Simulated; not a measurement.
Given:

End structure of monolayer 1T SnSe2:

```
CELL_PARAMETERS angstrom
      3.86850     0.00000     0.00000
     -1.93425     3.35022     0.00000
      0.00000     0.00000    22.50000
ATOMIC_POSITIONS crystal
  Sn 0.00000 0.00000 0.50000
  Se 0.33333 0.66667 0.57089
  Se 0.66667 0.33333 0.42911
```

Slab: 3 atoms; k 9x9x1, smearing 0.025 eV, dipole-corrected; single point; on the structure that PBE left under its start's symmetry; no spin, no spin-orbit, no U.

Task: Give the gap of the slab on its k-mesh at the level r2SCAN, at the PBE geometry run with an electronic-structure code.

Result: 1.12 eV

Task: What is the computed highest filled level below the top vacuum level (r2SCAN, at the PBE geometry)?

Result: 6.38 eV
